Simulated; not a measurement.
The (100) surface of silicon, p(2x1) buckled dimers (bottom of the slab: dihydride, held)

These are HSE06, at the PBE geometry (plane waves to 420 eV, PAW) values and carry that method's errors.

Slab: 20 atoms, 10.7 Å thick at the start with caps and adatoms (thin: gaps and levels are the slab's own); k 2x4x1, smearing 0.025 eV, dipole-corrected; single point; on the structure that PBE left under its start's symmetry; no spin, no spin-orbit, no U. In PBE it lies 0.04 eV a 1x1 cell over the lowest computed structure of the same composition (c(4x2) alternately buckled dimers).

The gap of the slab on its k-mesh comes out as 0.94 eV and the highest filled level below the top vacuum level is 5.51 eV. The cost comes out as very roughly 10 core-minutes.
